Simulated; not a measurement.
Starting structure for the (113) surface of silicon, 1 pair of surface atoms bonded, P on one of 4 surface atoms, no caps (bottom of the slab: built like the top, H on every dangling bond, free).

```xyz
40
Lattice="7.7357 0.0000 0.0000 1.9339 6.4141 0.0000 0.0000 0.0000 31.5000" Properties=species:S:1:pos:R:3 pbc="T T T"
Si     0.7795     0.0000     9.4800
Si     3.0883     0.0000     9.4800
Si     3.8679     2.3324     9.8923
Si     7.7357     2.3324     9.8923
Si     1.9339     2.9155    11.1293
Si     5.8018     2.9155    11.1293
Si     5.8018     5.2479    11.5416
Si     1.9339     5.2479    11.5416
Si     3.8679     5.8310    12.7785
Si     7.7357     5.8310    12.7785
Si     5.8018     1.7493    13.1909
Si     1.9339     1.7493    13.1909
Si     3.8679     2.3324    14.4278
Si     7.7357     2.3324    14.4278
Si     7.7357     4.6648    14.8401
Si     3.8679     4.6648    14.8401
Si     5.8018     5.2479    16.0771
Si     1.9339     5.2479    16.0771
Si     7.7357     1.1662    16.4894
Si     3.8679     1.1662    16.4894
Si     5.8018     1.7493    17.7263
Si     1.9339     1.7493    17.7263
Si     1.9339     4.0817    18.1387
Si     5.8018     4.0817    18.1387
Si     7.7357     4.6648    19.3756
Si     3.8679     4.6648    19.3756
Si     1.9339     0.5831    19.7879
Si     5.8018     0.5831    19.7879
Si     7.7357     1.1662    21.0249
Si     3.8679     1.1662    21.0249
Si     3.8679     3.4986    21.4372
Si     7.7357     3.4986    21.4372
P      1.9339     4.0817    22.6741
Si     5.8018     4.0817    22.6741
Si     3.0883     0.0000    23.3865
Si     0.7795     0.0000    22.7865
H      2.2960     6.0285     8.1135
H      5.4398     6.0285     8.1135
H      3.8679     3.0611     8.6041
H      7.7357     3.0611     8.6041
```

Level of theory: PBE (plane waves to 420 eV, PAW).

Set-up: 40 atoms, 15.3 Å thick at the start with caps and adatoms; mesh 4x5x1; 0.025 eV smearing; dipole correction on; 4 atoms held, the rest relaxed; no symmetry held; spin-polarised, no spin-orbit, no U. Held atoms (counted from 1): 17, 18, 19, 20.

Problem. Which atoms move most when this structure relaxes, how far, and what energy is gained?

Solution. the energy falls by 1.57 eV. The run ends with a moment of 1.0 μB a cell. In PBE it is, or lies within 0.01 eV a 1x1 cell of, the lowest of the 2 structures of its composition computed so far; larger cells were not tried. Moves over a fifth of the largest (Å, atoms counted from 1):

```tsv
atom	Δx	Δy	Δz
Si36	0.26	-0.38	-0.40
H37	-0.20	-0.16	0.25
H38	0.13	-0.17	0.20
Si35	0.14	-0.02	-0.24
Si1	-0.07	0.06	0.14
Si32	0.11	0.11	0.07
P33	0.15	-0.08	0.05
Si30	-0.08	-0.11	0.05
Si2	0.04	0.03	0.12
Si31	0.03	-0.12	-0.04
```

Path of the relaxation:

| step | E − E_final (eV) | largest force component (eV/Å) |
|---|---|---|
| 1 | 1.575 | 2.234 |
| 2 | 0.391 | 1.019 |
| 3 | 0.109 | 0.362 |
| 4 | 0.024 | 0.237 |
| 5 | 0.006 | 0.072 |
| 6 | 0.001 | 0.054 |
| 7 | 0.000 | 0.016 |
